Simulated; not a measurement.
## Input and output of a self-consistent single point for HfO2 (I4mm, 3 atoms in the cell) (unnamed code)

Method of the run: PBE (plane waves, PAW; the unnamed code).

This input was run:

Unnamed-code input:
```yaml
crystal:
  lattice:
    - [0.00000000, 2.53238000, 2.53238000]
    - [2.53238000, 0.00000000, 2.53238000]
    - [2.53238000, 2.53238000, 0.00000000]
  atoms:
    - { symbol: Hf, position_ang: [0.00000000, 0.00000000, 0.04999931] }
    - { symbol: O, position_ang: [1.26619000, 1.26619000, 1.26619000] }
    - { symbol: O, position_ang: [3.79857000, 3.79857000, 3.79857000] }
basis:
  ecutwfc: 420.0 eV
kpoints:
  mp_grid: { grid: [8, 8, 8] }
hamiltonian:
  xc: pbe
  pseudopotentials: { kind: paw }
scf:
  occupations: { method: fermi_dirac, width: 0.02 eV }
output:
  forces: true
  eigenvalues: true
  stress: true
```

Output (repeated stretches shortened):

```
WARN dft: RAYON_NUM_THREADS=1 ignored (pool sized by the plan → 1); use --threads N
Pseudopotentials: kind: paw
Pseudopotential: Hf, paw, valence charge 26
Pseudopotential: O, paw, valence charge 6
Crystal: 3 atoms, lattice volume = 32.480 Å³
Basis set: ecut = 420 eV, 609 PW (Γ), exchange–correlation on 48×48×48 points (8 copies of the dense FFT grid, shifted against one another)
Bands: 23, of which v1, the nominal top of the filled ones, is band 19 counted from 1 (18 counted from 0)
Symmetry: 8 space group operations
Space group: I4mm (ITA 107), of the structure as read, at distance tolerance 3.2e-5 Å
k-points: 59 of 512 (time reversal used)
Initial density: superposition of atomic densities (neutral atoms: chi_scale 0, normalization atom), corrected by the library's trained network
Initial wavefunctions: pseudopotential atomic-orbital guess
Eigensolver: davidson
Functional: x = pbe(κ = 0.804, μ = 0.2195149727645171), c = pbe(β = 0.06672455060314922)
SCF iter   1: F=—  HF=-16861.392485 eV  |F-HF|=—  |Δ(HF+E_count)|=         —  Δρ=2.45e-3  dr2=1.33e-3  ethr=1.77e-3  ⟨swp⟩=4.9  Hψ=5090  notcnv=0
all-band conjugate gradients solve this SCF's bands
preconditioner: auto → none
SCF iter   2: F=—  HF=-16861.393430 eV  |F-HF|=—  |Δ(HF+E_count)|=   9.45e-4  Δρ=1.77e-3  dr2=6.85e-4  ethr=3.49e-6  ⟨swp⟩=2.1  Hψ=3054  notcnv=0
SCF iter   3: F=—  HF=-16861.393391 eV  |F-HF|=—  |Δ(HF+E_count)|=   3.87e-5  Δρ=7.18e-4  dr2=6.78e-5  ethr=1.80e-6  ⟨swp⟩=2.0  Hψ=2160  notcnv=0
SCF iter   4: F=—  HF=-16861.393515 eV  |F-HF|=—  |Δ(HF+E_count)|=   1.24e-4  Δρ=8.84e-5  dr2=1.66e-6  ethr=1.78e-7  ⟨swp⟩=2.0  Hψ=2437  notcnv=0
SCF iter   5: F=—  HF=-16861.393515 eV  |F-HF|=—  |Δ(HF+E_count)|=   5.70e-8  Δρ=5.06e-5  dr2=5.41e-7  ethr=4.36e-9  ⟨swp⟩=2.1  Hψ=2423  notcnv=0
SCF iter   6: F=-16861.393515 eV  HF=-16861.393515 eV  |F-HF|=4.65e-9  |Δ(HF+E_count)|=   8.03e-8  Δρ=2.20e-5  dr2=7.41e-8  ethr=2.63e-10  ⟨swp⟩=3.4  Hψ=5985  notcnv=0
SCF 1 converged in 6 iterations: F = -16861.393515 eV  dr2 = 7.41e-8
SCF converged after 6 iterations
Free energy (F): -16861.393515 eV
Harris-Foulkes:  -16861.393515 eV  (|F-HF|=4.65e-9)
Internal energy: -16861.393515 eV  (E = F + TS)
E sigma→0 (E₀):  -16861.393515 eV
Fermi energy:    18.023663 eV
--- Per-component energies (eV) ---
  E_band       = 56.318640
  E_kinetic    = 772.698740
  E_local      = -5728.338693  (includes V_loc(G=0)·N_el)
  E_nonlocal   = -1147.167114
  E_hartree    = 2629.722857
  E_xc         = -448.097417
  E_vxc        = -455.290622  (∫ρ·V_xc dr)
  E_paw        = -7242.866127  (= ΣΔE_a)
  E_vpaw       = 1354.949121  (= ΣTr[D̂ρ^β])
  E_aug_tail   = 0.005013  (compensation charges beyond the density's cutoff)
  E_ewald      = -5697.350775
  E_smearing   = -0.000000  (= −TS)
  E_closure    = -0.000000  (closes the sum)
  Σ components = -16861.393515   (vs F -16861.393515, Δ=0.00e0)
--- Forces (eV/Å), atoms counted from 1 ---
  atom   1  Hf     0.00000000     0.00000000    -0.28343317
  atom   2  O     -0.00000000    -0.00000000     0.14175429
  atom   3  O     -0.00000000     0.00000000     0.14175429
  max |Σ_I F_I| component: 7.54e-5 eV/Å
--- Stress (GPa, compression-positive) ---
        5.236702       0.000000       0.000000
        0.000000       5.236702       0.000000
        0.000000       0.000000       5.229280
  P = ⅓ Tr σ = 5.2342 GPa (52.342 kbar)
  The stress holds the Pulay correction. Without it, at fixed plane waves, as pw.x and ABINIT print it: P = 4.3435 GPa
--- Band table (eV; the first three rows and the last of 59) ---
  k-point 0: bands = ["-44.8905", "-13.4340", "-13.4322", "-13.4322", "-2.6749", "0.1837", "5.2219", "5.2220", "5.2220", "5.2892", "5.2894", "5.2894", "5.4976", "10.7095", "10.7095", "10.7141", "15.4652", "15.4983", "15.4983", "20.0122", "20.0697", [...]
  k-point 1: bands = ["-44.8884", "-13.5035", "-13.4409", "-13.4398", "-2.4668", "0.0417", "5.2244", "5.2252", "5.2267", "5.2834", "5.2834", "5.2895", "5.4507", "10.8470", "10.8640", "11.1642", "15.0139", "15.2094", "15.2098", "20.3031", "20.3465", [...]
  k-point 2: bands = ["-44.8833", "-13.6670", "-13.4595", "-13.4581", "-1.9759", "-0.2476", "5.2313", "5.2317", "5.2387", "5.2719", "5.2722", "5.2898", "5.3682", "11.2270", "11.2411", "12.1540", "14.1135", "14.6835", "14.6848", "20.7408", "20.7606", [...]
  k-point 58: bands = ["-44.8714", "-13.9098", "-13.5599", "-13.5599", "-0.9458", "-0.5344", "5.2436", "5.2436", "5.2512", "5.2604", "5.2636", "5.2636", "5.3059", "9.5823", "12.6329", "12.6329", "14.5335", "14.5335", "16.1091", "19.9246", "21.6474", [...]
```

The run converged in 6 iterations.

The starting cell has typed, rounded lattice constants, without a prior relaxation at this level. Its lattice was rescaled by up to half a per cent. One atom was moved a little off its site on purpose. Spin-orbit coupling is off. With a pressure of about 5 GPa the cell is away from its equilibrium volume at this level. The unnamed code's pressure includes its estimate of the finite-basis (Pulay) stress. Without the estimate this run gives 4.34 GPa.
